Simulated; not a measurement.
# How the hop barrier of interstitial Li (charge +1) varies from host to host

7 hosts are compared. These are PBE, PAW (plane waves to 420 eV) values and carry that method's errors.

Barriers are those of the lowest checked hop between equivalent sites, from the lowest site run (climbing-image NEB, static, fixed cells, no finite-size terms; on the finer meshes named, energies are single points at the band's geometries). One hop need not carry long-range diffusion, and untried routes could be lower. Saddle orders were checked for a part of the study's bands only and are not shown. Charge states are imposed. Spin-orbit coupling is left out.

| Host | Cell | Hop (Å) | Neighbours at the start | Neighbours at the saddle | Nearest distance, saddle over start | Barrier (eV) |
|---|---|---|---|---|---|---|
| orthorhombic SrSnO3 | 80 sites, 2×2×2 shifted | 1.28 | O at 1.82, O at 1.83, O at 1.84 Å | O at 1.80, O at 1.83, 2 O at 2.20 Å | 0.99 | 0.13 |
| diamond | 64 sites, 3×3×3 shifted | 1.55 | 4 C at 1.63, 6 C at 1.84 Å | 6 C at 1.61 Å | 0.99 | 1.85 |
| rock-salt MgO | 64 sites, 2×2×2 shifted | 2.12 | 4 Mg at 2.10; 4 O at 1.80 Å | Mg at 1.97, Mg at 1.99; 2 O at 1.66 Å | 0.92 | 1.38 |
| rock-salt CaO | 64 sites, 2×2×2 shifted | 2.42 | 4 Ca at 2.33; 4 O at 1.95 Å | 2 Ca at 2.17; 2 O at 1.73 Å | 0.89 | 1.04 |
| spinel ZnGa2O4 | 56 sites, 2×2×2 shifted | 2.53 | O at 1.88, O at 1.99, O at 2.00, O at 2.35, O at 2.36; Zn at 2.16, Zn at 2.18 Å | 2 Ga at 2.24; 2 O at 1.78, 2 O at 1.91; Zn at 2.21 Å | 0.95 | 0.37 |
| 2H silicon carbide | 72 sites, 2×2×2 shifted along c | 2.54 | 3 C at 1.94, 3 C at 2.50; 3 Si at 2.22, 3 Si at 2.33 Å | 3 C at 1.85; 3 Si at 1.97 Å | 0.95 | 1.81 |
| polar orthorhombic HfO2 | 96 sites, 2×2×2 shifted | 2.93 | O at 1.77, O at 1.93, O at 1.94, O at 2.01, O at 2.12 Å | O at 1.66, O at 1.71, O at 1.73 Å | 0.94 | 1.09 |

The barriers span 0.13 to 1.85 eV (median 1.09 eV), from orthorhombic SrSnO3 to diamond. Their correlation with the hop length is weak (r = 0.16), and with the squeeze at the saddle, the ratio of nearest distances, weak (r = -0.10). Neither measure alone orders these hosts.

At 600 K, with equal attempt frequencies, the jump rates at the two extremes differ by exp(1.72 eV / 0.0517 eV) ≈ 3e14.
